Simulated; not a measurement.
Structures of equal composition on the (111) surface of silicon (Si plane on top): (√3x√3)R30° B adatom at H3; (√3x√3)R30° B adatom at T4. The slabs share one bottom face, and each structure is named by its start. These are constructed structures in small cells; real faces may alloy, dewet or reconstruct in larger ones, and not all known structures of the face are among them. Slabs of about 13 Å with all that they carry, Fermi-Dirac smearing of 0.025 eV. Bottom of the slabs: F caps. Relaxed from the named starts with such symmetry as they have, on meshes of like density; energies extrapolated to zero smearing; no spin-orbit coupling, no U. Spin-polarised runs, if any, are marked in brackets, and their order is one that fits the cell; the others ran without spin. Where a second, spin-polarised start was run, the lower counts.

Computed with PBE (plane waves to 420 eV, PAW).

**Question.** Put the candidates in order of energy per 1x1 cell, lowest first, for PBE.

**Answer.** (√3x√3)R30° B adatom at T4 (0.000 eV (3 B–Si bonds formed)), (√3x√3)R30° B adatom at H3 (0.460 eV, no gap over 0.04 eV on the mesh)
